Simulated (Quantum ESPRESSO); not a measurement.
Converging the plane-wave cutoff: SnTe (I4mm, 2 atoms in the cell)

```yaml
crystal:
  lattice:
    - [2.22329, -2.22329, 3.14420]
    - [2.22329, 2.22329, 3.14420]
    - [-2.22329, -2.22329, 3.14420]
  atoms:
    - { symbol: Sn, position: [0.01590, 0.99205, 0.99205] }
    - { symbol: Te, position: [0.00000, 0.50000, 0.50000] }
```

Level of theory: PBEsol, PSlibrary ultrasoft (PBE) pseudopotentials (plane waves; Quantum ESPRESSO).

Base settings: ecutwfc = 55 Ry; ecutrho = 330 Ry; occupations = smearing; smearing = fermi-dirac; degauss = 0.000734986 Ry; input_dft = pbesol; potentials = {Sn: Sn.pbe-dn-rrkjus_psl.1.0.0.UPF, Te: Te.pbe-n-rrkjus_psl.1.0.0.UPF}; K_POINTS = automatic 3 3 3 0 0 0; conv_thr = 1e-10 Ry; mixing_beta = 0.4.

Moved along: ecutrho.

The second cell is the first with its lattice scaled by 0.98.

The mesh stays at the base's, so the ladder's end is converged at best in this setting alone.

Only quantities that move along the ladder and can be compared are tabulated.

The count of work is k-points × plane waves × bands × iterations; it is no time. 

The starting cell has typed, rounded lattice constants, without a prior relaxation at this level. Its lattice was rescaled by up to half a per cent. One atom was moved a little off its site on purpose. Spin-orbit coupling is off. The cell is a slightly distorted rocksalt one, and the Γ-centred mesh misses the L points, where rocksalt SnTe has its small gap. The gap on the mesh is therefore much too large for the crystal's gap and serves only to follow the cutoff.

```tsv
ecutwfc	free energy less the last step's (meV/atom)	energy of the compressed cell less the first (meV/atom)	pressure (GPa)	largest difference of a force vector from the last step's (eV/Å)	gap on the mesh (eV)	count of work / last
19 Ry	80189.42	-723.60	-1206.16	0.107	1.582	0.075
22 Ry	38668.13	-91.41	-751.47	0.046	1.538	0.076
25 Ry	17598.38	504.05	-409.27	0.022	1.526	0.075
28 Ry	7615.53	359.35	-207.69	0.010	1.527	0.080
30 Ry	4521.10	-119.83	-135.48	0.006	1.530	0.091
33 Ry	1847.57	-114.42	-64.73	0.003	1.535	0.10
38 Ry	356.01	22.90	-15.29	0.001	1.540	0.13
44 Ry	80.67	20.95	-1.07	0.000	1.542	0.17
50 Ry	70.65	20.14	0.02	0.000	1.543	0.23
55 Ry	59.33	19.81	-0.56	0.000	1.543	0.24
61 Ry	34.37	19.85	-0.72	0.000	1.543	0.31
66 Ry	17.35	20.40	-0.43	0.000	1.543	0.35
74 Ry	7.21	20.12	0.03	0.000	1.543	0.42
82 Ry	6.40	20.07	0.12	0.000	1.543	0.44
96 Ry	3.65	20.02	0.03	0.000	1.543	0.61
110 Ry	0.49	20.08	0.09	0.000	1.543	0.76
132 Ry	0.00	20.08	0.11	0.000	1.543	1.0
```

Coarsest ecutwfc that holds the forces within 0.02 eV/Å of the last step, with all finer ones: 28 Ry, at 0.080 of the last step's count of work; the step before is off by 0.022 eV/Å.

Coarsest ecutwfc that holds the gap on the mesh within 0.02 eV of the last step, with all finer ones: 22 Ry, at 0.076 of the last step's count of work; the step before is off by 0.039 eV.

Coarsest ecutwfc that holds the pressure within 0.05 GPa of the last step, with all finer ones: 110 Ry; the step before is off by 0.09 GPa.

The energy difference between the two cells stays within 1 meV/atom of the last step's from 44 Ry on, the total only from 110 Ry on: much of the error is common to both cells and cancels.

Two neighbours can agree and both be off: 74 Ry and 82 Ry differ by 0.80 meV/atom in the free energy, yet lie 7.21 and 6.40 meV/atom from the last step.

At the lowest cutoff the pressure lies 1210 GPa under the last step's, the usual sign of Pulay stress in an incomplete plane-wave basis.
